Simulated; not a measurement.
System: antifluorite K2S. Method: r²SCANh (PAW).

Settings: plane-wave cutoff 520 eV, 6×6×6 k mesh, Fermi–Dirac smearing 0.01 eV, scalar-relativistic PAW data made under PBE.

Properties against volume:

```tsv
V (Å³/atom)	P (GPa)	direct gap at Γ (eV)	smallest gap on the k mesh (eV)
32.092	1.16	3.701	3.452
33.073	0.45	3.589	3.372
33.781	-0.01	3.512	3.317
34.626	-0.49	3.425	3.253
35.470	-0.90	3.342	3.190
```

The fundamental gap (3.32 eV at the equilibrium volume, on the SCF mesh) lies elsewhere than Γ–Γ.

The program is a quantum-chemistry and plane-wave code.
